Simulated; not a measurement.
**Element substitutions in Sn**

Base system: Sn (space group I4_1/amd, No. 141; a = 5.9470 Å, c = 3.2123 Å).

Each row replaces one element on all its sites; cell and atoms are relaxed.

Level of theory: PBE, PAW, cutoff 420 eV, no spin-orbit coupling.

Candidates:
(a) Sn → Zn
(b) Sn → Ru
(c) Sn → Ti
(d) Sn → Ir

Before the change:

```
Property                        Result
-----------------------------  -------
Shortest interatomic distance  3.080 Å
```

Problem. Order them by shortest interatomic distance, lowest first.

Solution. (b) Sn → Ru (2.461 Å), (d) Sn → Ir (2.523 Å), (a) Sn → Zn (2.547 Å), (c) Sn → Ti (2.590 Å)

Swap products start from the parent's structure and symmetry; they can be hypothetical, and stability was not tested. Run without spin polarisation: Ru, Ti and Ir.
